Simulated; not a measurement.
Start of a relaxation of (GaAs)2/(MgS)6 wurtzite (10-10) superlattice on GaAs (GaAs and MgS held in this type, which need not be the stable form):

```yaml
crystal:
  lattice:
    - [4.05029, 0.00000, 0.00000]
    - [0.00000, 6.67414, 0.00000]
    - [0.00000, 0.00000, 27.71890]
  atoms:
    - { symbol: Ga, position: [0.00000, 0.00000, 0.00000] }
    - { symbol: As, position: [0.00000, 0.37600, 0.00000] }
    - { symbol: Ga, position: [0.50000, 0.50000, 0.04217] }
    - { symbol: As, position: [0.50000, 0.87600, 0.04217] }
    - { symbol: Ga, position: [0.50000, 0.00000, 0.12650] }
    - { symbol: As, position: [0.50000, 0.37600, 0.12650] }
    - { symbol: Ga, position: [0.00000, 0.50000, 0.16866] }
    - { symbol: As, position: [0.00000, 0.87600, 0.16866] }
    - { symbol: Mg, position: [0.00000, 0.00000, 0.25233] }
    - { symbol: S, position: [0.00000, 0.37600, 0.25233] }
    - { symbol: Mg, position: [0.50000, 0.50000, 0.29383] }
    - { symbol: S, position: [0.50000, 0.87600, 0.29383] }
    - { symbol: Mg, position: [0.50000, 0.00000, 0.37683] }
    - { symbol: S, position: [0.50000, 0.37600, 0.37683] }
    - { symbol: Mg, position: [0.00000, 0.50000, 0.41833] }
    - { symbol: S, position: [0.00000, 0.87600, 0.41833] }
    - { symbol: Mg, position: [0.00000, 0.00000, 0.50133] }
    - { symbol: S, position: [0.00000, 0.37600, 0.50133] }
    - { symbol: Mg, position: [0.50000, 0.50000, 0.54283] }
    - { symbol: S, position: [0.50000, 0.87600, 0.54283] }
    - { symbol: Mg, position: [0.50000, 0.00000, 0.62583] }
    - { symbol: S, position: [0.50000, 0.37600, 0.62583] }
    - { symbol: Mg, position: [0.00000, 0.50000, 0.66733] }
    - { symbol: S, position: [0.00000, 0.87600, 0.66733] }
    - { symbol: Mg, position: [0.00000, 0.00000, 0.75033] }
    - { symbol: S, position: [0.00000, 0.37600, 0.75033] }
    - { symbol: Mg, position: [0.50000, 0.50000, 0.79183] }
    - { symbol: S, position: [0.50000, 0.87600, 0.79183] }
    - { symbol: Mg, position: [0.50000, 0.00000, 0.87483] }
    - { symbol: S, position: [0.50000, 0.37600, 0.87483] }
    - { symbol: Mg, position: [0.00000, 0.50000, 0.91633] }
    - { symbol: S, position: [0.00000, 0.87600, 0.91633] }
```

Method: PBE (plane waves to 420 eV, PAW). Scalar-relativistic, without spin–orbit coupling. Its k-point mesh 8×5×1, Fermi–Dirac width 0.01 eV.

Held fixed: cell quantities a, b, angles; free forces relaxed under 0.02 eV/Å.

Task: What does it relax into, and how much energy is released?

Result: The energy falls by 0.238 eV, and the end has space group Pmc2_1, which the start had and the run cannot lower.

```yaml
crystal:
  lattice:
    - [4.05029, 0.00000, 0.00000]
    - [0.00000, 6.67414, 0.00000]
    - [0.00000, 0.00000, 27.89031]
  atoms:
    - { symbol: Ga, position: [0.00000, 0.98511, 0.00167] }
    - { symbol: As, position: [0.00000, 0.35412, 0.00133] }
    - { symbol: Ga, position: [0.50000, 0.46634, 0.04456] }
    - { symbol: As, position: [0.50000, 0.84295, 0.03985] }
    - { symbol: Ga, position: [0.50000, 0.96634, 0.12411] }
    - { symbol: As, position: [0.50000, 0.34295, 0.12881] }
    - { symbol: Ga, position: [0.00000, 0.48511, 0.16700] }
    - { symbol: As, position: [0.00000, 0.85412, 0.16733] }
    - { symbol: Mg, position: [0.00000, 0.00518, 0.25375] }
    - { symbol: S, position: [0.00000, 0.38096, 0.25065] }
    - { symbol: Mg, position: [0.50000, 0.51206, 0.29202] }
    - { symbol: S, position: [0.50000, 0.88349, 0.29545] }
    - { symbol: Mg, position: [0.50000, 0.01062, 0.37812] }
    - { symbol: S, position: [0.50000, 0.38483, 0.37572] }
    - { symbol: Mg, position: [0.00000, 0.51012, 0.41743] }
    - { symbol: S, position: [0.00000, 0.88413, 0.41896] }
    - { symbol: Mg, position: [0.00000, 0.01009, 0.50208] }
    - { symbol: S, position: [0.00000, 0.38423, 0.50095] }
    - { symbol: Mg, position: [0.50000, 0.50983, 0.54223] }
    - { symbol: S, position: [0.50000, 0.88394, 0.54311] }
    - { symbol: Mg, position: [0.50000, 0.00983, 0.62644] }
    - { symbol: S, position: [0.50000, 0.38394, 0.62555] }
    - { symbol: Mg, position: [0.00000, 0.51009, 0.66658] }
    - { symbol: S, position: [0.00000, 0.88423, 0.66772] }
    - { symbol: Mg, position: [0.00000, 0.01012, 0.75123] }
    - { symbol: S, position: [0.00000, 0.38413, 0.74970] }
    - { symbol: Mg, position: [0.50000, 0.51062, 0.79054] }
    - { symbol: S, position: [0.50000, 0.88483, 0.79294] }
    - { symbol: Mg, position: [0.50000, 0.01206, 0.87664] }
    - { symbol: S, position: [0.50000, 0.38349, 0.87321] }
    - { symbol: Mg, position: [0.00000, 0.50518, 0.91491] }
    - { symbol: S, position: [0.00000, 0.88096, 0.91801] }
```
